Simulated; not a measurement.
Consider ZnF$_{2}$ in the rutile structure (space group P4_2/mnm, No. 136; a = 4.717 Å, c = 3.129 Å). Axes: x, y, z lie along a, b, c of the conventional cell.

Level of theory: Kohn–Sham DFT with the PBEsol functional, run with PAW and 420 eV plane waves, no SOC.

For the base:

```
Property                                       Value
-----------------------------  ---------------------
Band gap                                     3.45 eV
Valence-band top at Γ          0.00, -0.30, -0.30 eV
Shortest interatomic distance                2.027 Å
```

The change: biaxial strain −3.00 %, plane normal [001], relaxed out of plane (Cartesian); in-plane vectors clamped, the third vector and the atoms free.

Question: How does this affect the in-plane stress?

Answer: The mean in-plane stress (compression positive) comes out as +4.3 GPa.

Question: Predict the new band gap.

Answer: The band gap falls by 0.05 eV, from 3.45 eV to 3.40 eV.

Question: What happens to the ratio −ε⊥/ε∥?

Answer: The ratio −ε⊥/ε∥ is 1.04.

Question: What happens to the valence-band top at Γ?

Answer: The valence-band top at Γ (three highest levels, from the VBM) goes from 0.00, -0.30, -0.30 eV to 0.00, -0.48, -0.48 eV.

Question: Predict the new shortest interatomic distance.

Answer: The shortest interatomic distance decreases by 0.058 Å to 1.969 Å.

No phonon test of stability was made.
